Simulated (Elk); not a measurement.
Input and output of a self-consistent single point for CsLiBr2 (P1, 8 atoms in the cell) (Elk).

Method: Elk with LDA (PW92), all-electron FP-LAPW, Elk's shipped species files, default APW+lo basis.

The change in words: atoms moved at random. Reference geometry:
```yaml
crystal:
  lattice:
    - [5.18124, 0.00000, 0.00000]
    - [0.00000, 5.18124, 0.00000]
    - [0.00000, 0.00000, 9.93006]
  atoms:
    - { symbol: Cs, position: [0.00000, 0.50000, 0.30003] }
    - { symbol: Cs, position: [0.50000, 0.00000, 0.69997] }
    - { symbol: Li, position: [0.50000, 0.00000, 0.08248] }
    - { symbol: Li, position: [0.00000, 0.50000, 0.91752] }
    - { symbol: Br, position: [0.00000, 0.50000, 0.66592] }
    - { symbol: Br, position: [0.50000, 0.00000, 0.33408] }
    - { symbol: Br, position: [0.00000, 0.00000, 0.00000] }
    - { symbol: Br, position: [0.50000, 0.50000, 0.00000] }
```

Reference input (self-consistent single point, DFT, LDA (PW92), all-electron FP-LAPW, Elk's shipped species files, default APW+lo basis): stype = 0; swidth = 0.0001 Ha; ngridk = 3 3 2; maxscl = 100. This run's input differs from it in these lines:

```diff
@@ -24,14 +24,14 @@
   2
-  0.0000000000  0.5000000000  0.3000300000    0.0 0.0 0.0
-  0.5000000000  0.0000000000  0.6999700000    0.0 0.0 0.0
+  -0.0041420000  0.5007730000  0.3040870000    0.0 0.0 0.0
+  0.4928190000  -0.0049640000  0.7014040000    0.0 0.0 0.0
   'Li.in'
   2
-  0.5000000000  0.0000000000  0.0824800000    0.0 0.0 0.0
-  0.0000000000  0.5000000000  0.9175200000    0.0 0.0 0.0
+  0.4983130000  0.0079770000  0.0851890000    0.0 0.0 0.0
+  -0.0023230000  0.4901870000  0.9166320000    0.0 0.0 0.0
   'Br.in'
   4
-  0.0000000000  0.5000000000  0.6659200000    0.0 0.0 0.0
-  0.5000000000  0.0000000000  0.3340800000    0.0 0.0 0.0
-  0.0000000000  0.0000000000  0.0000000000    0.0 0.0 0.0
-  0.5000000000  0.5000000000  0.0000000000    0.0 0.0 0.0
+  0.0096460000  0.5094620000  0.6654750000    0.0 0.0 0.0
+  0.5060330000  -0.0026310000  0.3282650000    0.0 0.0 0.0
+  -0.0031370000  -0.0065670000  -0.0047170000    0.0 0.0 0.0
+  0.5027910000  0.5057620000  0.0036650000    0.0 0.0 0.0
```

Output, abridged:

```
│ Self-consistent loop started │
│ Loop number : 1 │
 total energy                :     -26021.3511402
│ Loop number : 2 │
 total energy                :     -26021.1165665
RMS change in Kohn-Sham potential (target) :   0.8672605726E-01 (  0.1000000000E-05)
Absolute change in total energy (target)   :   0.2345736414     (  0.1000000000E-03)
│ Loop number : 3 │
 total energy                :     -26018.9883802
RMS change in Kohn-Sham potential (target) :   0.7804506470E-01 (  0.1000000000E-05)
Absolute change in total energy (target)   :    2.186829760     (  0.1000000000E-03)
│ Loop number : 4 │
   [... lines left out ...]
Absolute change in total energy (target)   :   0.7459826229E-03 (  0.1000000000E-03)
│ Loop number : 14 │
 total energy                :     -25997.1622363
RMS change in Kohn-Sham potential (target) :   0.1717347102E-06 (  0.1000000000E-05)
Absolute change in total energy (target)   :   0.1837574528E-03 (  0.1000000000E-03)
│ Loop number : 15 │
 total energy                :     -25997.1622595
RMS change in Kohn-Sham potential (target) :   0.4509567977E-07 (  0.1000000000E-05)
Absolute change in total energy (target)   :   0.2268402386E-04 (  0.1000000000E-03)
Convergence targets achieved

│ Loop number : 16 │

Energies :
 Fermi                       :     0.184046252053E-01
 total energy                :     -25997.1622570

Density of states at Fermi energy :   0.9072629308E-05
 (states/Hartree/unit cell)

Estimated indirect band gap :   0.1459883470
 from k-point      6 to k-point      1
Estimated direct band gap   :   0.1537533510
 at k-point      1

Charges :
 core                        :    144.0000000
 valence                     :    112.0000000
 interstitial                :    11.73048744
 muffin-tins (core leakage)
  species :    1 (Cs)
   atom    1                 :    53.00056741     (  0.1255907470E-04)
   atom    2                 :    52.99966067     (  0.1255750075E-04)
  species :    2 (Li)
   atom    1                 :    2.116545570     (   0.000000000    )
   [... lines left out ...]
   atom    2                 :    33.51058122     (  0.2378651789E-04)
   atom    3                 :    33.51427594     (  0.2378813340E-04)
   atom    4                 :    33.51416931     (  0.2378795802E-04)
 total in muffin-tins        :    244.2695126
 total calculated charge     :    255.9547308
 total charge                :    256.0000000
 error                       :   0.4526917769E-01

│ Self-consistent loop stopped │
```

The run converged in 16 iterations. The count includes the last loop, which Elk runs after its targets are met. Against the reference run the total energy rises by 1.9 meV/atom and the gap on the mesh goes from 4.050 to 3.973 eV.

The starting cell comes from a database of computed structures (which also holds hypothetical and non-ambient phases and stackings), without a prior relaxation at this level. For this run, on top of that: atoms moved at random. Values depend on the basis (sphere radii, cutoffs, local orbitals), which need not be converged.

Cost on one core of a shared machine: roughly 2 min.
